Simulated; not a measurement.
Starting structure for Sn on a Zn site (surface) in a 2x2 cell of the 1x1 (10-10) surface of wurtzite ZnO (cut with top plane O + Zn).

Host crystal: wurtzite ZnO, with a band gap (PBE, scalar-relativistic without spin-orbit coupling).

```xyz
64
Lattice="6.5590 0.0000 0.0000 0.0000 10.5876 0.0000 0.0000 0.0000 28.5000" Properties=species:S:1:pos:R:3 pbc="T T T"
O      1.6397     1.9980     9.5337
O      1.6397     7.2918     9.5337
O      4.9192     1.9980     9.5337
O      4.9192     7.2918     9.5337
Zn     1.6397     5.4592     9.8703
Zn     1.6397    10.7530     9.8703
Zn     4.9192     5.4592     9.8703
Zn     4.9192    10.7530     9.8703
O      0.0000     4.6170    10.4747
O      0.0000     9.9108    10.4747
O      3.2795     4.6170    10.4747
O      3.2795     9.9108    10.4747
Zn     0.0000     2.6193    10.3425
Zn     0.0000     7.9131    10.3425
Zn     3.2795     2.6193    10.3425
Zn     3.2795     7.9131    10.3425
O      0.0000     1.9680    12.3364
O      0.0000     7.2618    12.3364
O      3.2795     1.9680    12.3364
O      3.2795     7.2618    12.3364
Zn     0.0000     5.2726    12.4339
Zn     0.0000    10.5664    12.4339
Zn     3.2795     5.2726    12.4339
Zn     3.2795    10.5664    12.4339
O      1.6397     4.6064    13.3227
O      1.6397     9.9002    13.3227
O      4.9192     4.6064    13.3227
O      4.9192     9.9002    13.3227
Zn     1.6397     2.5965    13.2567
Zn     1.6397     7.8903    13.2567
Zn     4.9192     2.5965    13.2567
Zn     4.9192     7.8903    13.2567
O      1.6397     1.9595    15.1773
O      1.6397     7.2533    15.1773
O      4.9192     1.9595    15.1773
O      4.9192     7.2533    15.1773
Zn     1.6397     5.2434    15.2433
Zn     1.6397    10.5372    15.2433
Zn     4.9192     5.2434    15.2433
Zn     4.9192    10.5372    15.2433
O      0.0000     4.6149    16.1636
O      0.0000     9.9087    16.1636
O      3.2795     4.6149    16.1636
O      3.2795     9.9087    16.1636
Zn     0.0000     2.6257    16.0661
Zn     0.0000     7.9195    16.0661
Zn     3.2795     2.6257    16.0661
Zn     3.2795     7.9195    16.0661
O      0.0000     1.9701    18.0253
O      0.0000     7.2639    18.0253
O      3.2795     1.9701    18.0253
O      3.2795     7.2639    18.0253
Zn     0.0000     5.2662    18.1575
Zn     0.0000    10.5600    18.1575
Zn     3.2795     5.2662    18.1575
Zn     3.2795    10.5600    18.1575
O      1.6397     4.6449    18.9663
O      1.6397     9.9387    18.9663
O      4.9192     4.6449    18.9663
O      4.9192     9.9387    18.9663
Sn     1.6397     2.8123    18.6297
Zn     1.6397     8.1061    18.6297
Zn     4.9192     2.8123    18.6297
Zn     4.9192     8.1061    18.6297
```

These are PBE (plane waves to 420 eV, PAW) values and carry that method's errors.

Model: 64-atom slab, 9.4 Å thick at the start (thin: gaps and levels are the slab's own), 3x2x1 mesh, Fermi-Dirac 0.01 eV, dipole correction, 12 atoms held, the rest relaxed; symmetry of the start imposed; no spin, no spin-orbit, no U. Held atoms (counted from 1): 1, 2, 3, 4, 5, 6, 7, 8, 13, 14, 15, 16.

Task: Which atoms move most when this structure relaxes, how far, and what energy is gained?

Result: the energy falls by 2.74 eV. Moves over a fifth of the largest (Å, atoms counted from 1):

```json
[
 {"atom": "Sn61", "Δx": "0.00", "Δy": "-0.24", "Δz": "0.86"}
]
```

Path of the relaxation:

```csv
step,E − E_final (eV)
1,2.744
2,1.441
3,0.664
4,0.259
5,0.034
6,0.001
7,0.001
8,0.000
```
